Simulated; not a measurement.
## Input and output of a self-consistent single point for ZnF2 (P4_2/mnm, 6 atoms in the cell) (unnamed code)

Method: PBE, PAW files (plane waves; the unnamed code).

Input:

Unnamed-code input:
```yaml
# ZnF2
crystal:
  lattice:
    - [4.700000, 0.000000, 0.000000]
    - [0.000000, 4.700000, 0.000000]
    - [0.000000, 0.000000, 3.130000]
  atoms:
    - { symbol: Zn, position: [0.000000, 0.000000, 0.000000] }
    - { symbol: Zn, position: [0.500000, 0.500000, 0.500000] }
    - { symbol: F, position: [0.303000, 0.303000, 0.000000] }
    - { symbol: F, position: [0.803000, 0.197000, 0.500000] }
    - { symbol: F, position: [0.197000, 0.803000, 0.500000] }
    - { symbol: F, position: [0.697000, 0.697000, 0.000000] }
basis:
  ecutwfc: 420.0
kpoints:
  mp_grid: { grid: [5, 5, 7] }
hamiltonian:
  xc: pbe
  pseudopotentials: { paw: { folder: ./paw }, kind: paw }
scf:
  occupations: { method: fermi_dirac, width: 0.01 }
output:
  forces: true
  eigenvalues: true
  stress: true
```

Output, abridged:

```
Pseudopotentials: kind: paw
Pseudopotential: Zn, paw, valence charge 12
Pseudopotential: F, paw, valence charge 7
Crystal: 6 atoms, lattice volume = 69.142 Å³
Basis set: ecut = 420 eV, 1379 PW (Γ), exchange–correlation on 64×64×48 points (8 copies of the dense FFT grid, shifted against one another)
Bands: 32, of which v1, the nominal top of the filled ones, is band 26 counted from 1 (25 counted from 0)
Symmetry: 16 space group operations
Space group: P42/mnm (ITA 136), of the structure as read, at distance tolerance 4.1e-5 Å
k-points: 24 of 175
Initial density: superposition of atomic densities (chi_scale 0.1, normalization cell, long waves kept (reshape's long-wave potential 0.02 eV rms))
Initial wavefunctions: pseudopotential atomic-orbital guess
Eigensolver: davidson
Functional: x = pbe(κ = 0.804, μ = 0.2195149727645171), c = pbe(β = 0.06672455060314922)
SCF iter   1: F=—  HF=-9880.572033 eV  |F-HF|=—  |Δ(HF+E_count)|=         —  Δρ=2.01e-1  dr2=1.70e1  ethr=3.10e-3  ⟨swp⟩=6.0  Hψ=3389  notcnv=0
all-band conjugate gradients solve this SCF's bands
preconditioner: auto → Resta (q_TF=auto, 2.602 Å⁻¹)
SCF iter   2: F=—  HF=-9874.792071 eV  |F-HF|=—  |Δ(HF+E_count)|=    5.78e0  Δρ=4.19e-2  dr2=9.36e-1  ethr=3.10e-3  ⟨swp⟩=3.0  Hψ=2164  notcnv=0  defer=42
SCF iter   3: F=—  HF=-9874.202964 eV  |F-HF|=—  |Δ(HF+E_count)|=   5.89e-1  Δρ=2.50e-2  dr2=4.23e-1  ethr=1.80e-3  ⟨swp⟩=2.0  Hψ=1585  notcnv=0  defer=42
SCF iter   4: F=—  HF=-9874.106104 eV  |F-HF|=—  |Δ(HF+E_count)|=   9.69e-2  Δρ=1.18e-2  dr2=3.22e-2  ethr=8.14e-4  ⟨swp⟩=3.0  Hψ=1471  notcnv=0  defer=42
SCF iter   5: F=—  HF=-9874.147025 eV  |F-HF|=—  |Δ(HF+E_count)|=   4.09e-2  Δρ=7.37e-3  dr2=2.35e-2  ethr=6.19e-5  ⟨swp⟩=3.0  Hψ=1646  notcnv=0  defer=43
SCF iter   6: F=—  HF=-9874.139030 eV  |F-HF|=—  |Δ(HF+E_count)|=   7.99e-3  Δρ=2.23e-3  dr2=2.02e-3  ethr=4.51e-5  ⟨swp⟩=2.4  Hψ=1368  notcnv=0  defer=43
SCF iter   7: F=—  HF=-9874.138855 eV  |F-HF|=—  |Δ(HF+E_count)|=   1.76e-4  Δρ=5.48e-4  dr2=1.18e-4  ethr=3.89e-6  ⟨swp⟩=2.0  Hψ=1354  notcnv=0  defer=43
SCF iter   8: F=—  HF=-9874.138898 eV  |F-HF|=—  |Δ(HF+E_count)|=   4.30e-5  Δρ=9.34e-5  dr2=4.01e-6  ethr=2.27e-7  ⟨swp⟩=2.0  Hψ=1350  notcnv=0  defer=43
SCF iter   9: F=—  HF=-9874.138850 eV  |F-HF|=—  |Δ(HF+E_count)|=   4.71e-5  Δρ=2.17e-5  dr2=1.84e-7  ethr=7.72e-9  ⟨swp⟩=2.0  Hψ=1198  notcnv=0  defer=43
SCF iter  10: F=-9874.138851 eV  HF=-9874.138851 eV  |F-HF|=2.21e-9  |Δ(HF+E_count)|=   6.06e-8  Δρ=1.53e-6  dr2=1.16e-9  ethr=1.92e-10  ⟨swp⟩=10.2  Hψ=3602  notcnv=0
SCF 1 converged in 10 iterations: F = -9874.138851 eV  dr2 = 1.16e-9
SCF converged after 10 iterations
Free energy (F): -9874.138851 eV
Harris-Foulkes:  -9874.138851 eV  (|F-HF|=2.21e-9)
Internal energy: -9874.138851 eV  (E = F + TS)
E sigma→0 (E₀):  -9874.138851 eV
Fermi energy:    5.568181 eV
--- Per-component energies (eV) ---
  E_band       = -101.440541
  E_kinetic    = 1082.024842
  E_local      = -6217.687351  (includes V_loc(G=0)·N_el)
  E_nonlocal   = 2010.244575
  E_hartree    = 2333.283207
  E_xc         = -461.362058
  E_vxc        = -492.565163  (∫ρ·V_xc dr)
  E_paw        = -4627.249131  (= ΣΔE_a)
  E_vpaw       = -1150.026629  (= ΣTr[D̂ρ^β])
  E_aug_tail   = 0.002215  (compensation charges beyond the density's cutoff)
  E_ewald      = -3993.395149
  E_smearing   = -0.000000  (= −TS)
  E_closure    = 0.000000  (closes the sum)
  Σ components = -9874.138851   (vs F -9874.138851, Δ=0.00e0)
--- Forces (eV/Å), atoms counted from 1 ---
  atom   1  Zn     0.00000000    -0.00000000     0.00000000
  atom   2  Zn     0.00000000     0.00000000     0.00000000
  atom   3  F     -0.01328882    -0.01328882     0.00000000
  atom   4  F     -0.01328882     0.01328882     0.00000000
  atom   5  F      0.01328882    -0.01328882     0.00000000
  atom   6  F      0.01328882     0.01328882     0.00000000
  max |Σ_I F_I| component: 5.20e-18 eV/Å
--- Stress (GPa, compression-positive) ---
        6.181561       0.000000       0.000000
        0.000000       6.181561       0.000000
        0.000000       0.000000       6.888755
  P = ⅓ Tr σ = 6.4173 GPa (64.173 kbar)
  The stress holds the Pulay correction. Without it, at fixed plane waves, as pw.x and ABINIT print it: P = 5.8593 GPa
--- Band table (eV; the first three rows and the last of 24) ---
  k-point 0: bands = ["-18.1096", "-17.3285", "-17.3285", "-17.2796", "-2.4642", "-1.5951", "-0.8165", "-0.8165", "-0.7638", "0.3868", "0.3868", "0.5310", "0.6636", "0.7382", "0.7804", "0.7804", "0.8306", "1.2470", "1.7225", "2.1335", "2.2352", [...]
  k-point 1: bands = ["-18.0417", "-17.3184", "-17.3184", "-17.2891", "-2.3021", "-1.5296", "-0.8532", "-0.8532", "-0.6453", "0.0061", "0.5144", "0.5415", "0.5415", "0.6712", "0.6712", "0.7381", "0.8274", "1.3927", "1.6169", "2.1132", "2.2622", [...]
  k-point 2: bands = ["-17.8634", "-17.3350", "-17.2956", "-17.2956", "-1.8767", "-1.3849", "-0.8210", "-0.8210", "-0.6694", "-0.3196", "-0.0895", "0.3326", "0.3326", "0.6970", "0.8149", "0.8263", "0.8263", "1.0893", "2.0056", "2.0634", "2.2812", [...]
  k-point 23: bands = ["-17.5148", "-17.4918", "-17.3183", "-17.3108", "-1.7037", "-1.6244", "-1.0456", "-0.9406", "-0.7309", "-0.5299", "-0.2471", "-0.1631", "0.4924", "0.5293", "0.8904", "0.9008", "1.0762", "1.1836", "1.9461", "2.0725", "2.2623", [...]
```

The run converged in 10 iterations.

The starting cell has typed, rounded lattice constants, without a prior relaxation at this level. With a pressure of about 6 GPa the cell is away from its equilibrium volume at this level. The unnamed code's pressure includes its estimate of the finite-basis (Pulay) stress. Without the estimate this run gives 5.86 GPa.
